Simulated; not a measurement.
```yaml
crystal:
  lattice:
    - [3.40104, 0.00000, 0.00000]
    - [0.00000, 4.80885, 0.00000]
    - [0.00000, 0.00000, 22.99246]
  atoms:
    - { symbol: B, position: [0.00000, 0.94153, 0.99266] }
    - { symbol: As, position: [0.50000, 0.19230, 0.00195] }
    - { symbol: B, position: [0.50000, 0.43674, 0.07502] }
    - { symbol: As, position: [0.00000, 0.68836, 0.07139] }
    - { symbol: B, position: [0.00000, 0.93798, 0.14645] }
    - { symbol: As, position: [0.50000, 0.18875, 0.14796] }
    - { symbol: B, position: [0.50000, 0.43677, 0.22133] }
    - { symbol: As, position: [0.00000, 0.68795, 0.22133] }
    - { symbol: B, position: [0.00000, 0.93798, 0.29620] }
    - { symbol: As, position: [0.50000, 0.18875, 0.29469] }
    - { symbol: B, position: [0.50000, 0.43674, 0.36763] }
    - { symbol: As, position: [0.00000, 0.68836, 0.37126] }
    - { symbol: B, position: [0.00000, 0.94153, 0.45000] }
    - { symbol: As, position: [0.50000, 0.19230, 0.44070] }
    - { symbol: Zn, position: [0.50000, 0.54245, 0.51436] }
    - { symbol: O, position: [0.00000, 0.80260, 0.50770] }
    - { symbol: Zn, position: [0.00000, 0.07532, 0.58335] }
    - { symbol: O, position: [0.50000, 0.30643, 0.58633] }
    - { symbol: Zn, position: [0.50000, 0.57448, 0.65382] }
    - { symbol: O, position: [0.00000, 0.81077, 0.65103] }
    - { symbol: Zn, position: [0.00000, 0.07182, 0.72133] }
    - { symbol: O, position: [0.50000, 0.30807, 0.72133] }
    - { symbol: Zn, position: [0.50000, 0.57448, 0.78883] }
    - { symbol: O, position: [0.00000, 0.81077, 0.79162] }
    - { symbol: Zn, position: [0.00000, 0.07532, 0.85930] }
    - { symbol: O, position: [0.50000, 0.30643, 0.85633] }
    - { symbol: Zn, position: [0.50000, 0.54245, 0.92829] }
    - { symbol: O, position: [0.00000, 0.80260, 0.93495] }
```

Methods: PBE (plane waves to 420 eV, PAW); HSE06 (plane waves to 420 eV, PAW). Geometries and values that name no level are of the first. No spin–orbit coupling; PBE gaps are too small against experiment. Its k-point mesh 7×5×1, Fermi–Dirac width 0.01 eV. HSE06 ran on meshes of its own (5×4×1); its edges and gaps are taken over the mesh and over extra points off it, mostly where PBE has its edges.

Task: This cell holds two materials in layers. Name them, and give its gap.

Result: A (110) superlattice of 7 layers of BAs and 7 of ZnO (both in the zinc blende type), in-plane lattice that of BAs; the cell holds B7As7Zn7O7 (ZnO held in this type, which need not be the stable form).
```
Item                                                                                                  Value
----------------------------------------------------------------------  -----------------------------------
strain of bulk ZnO held on this lattice, in plane and along the normal      +4.15 and +4.13 %, then -3.37 %
PBE gap of the superlattice over the mesh and listed points off it      closed, bands overlapping by 0.1 eV
HSE06 gap of the superlattice over the mesh and listed points off it                                0.09 eV
```
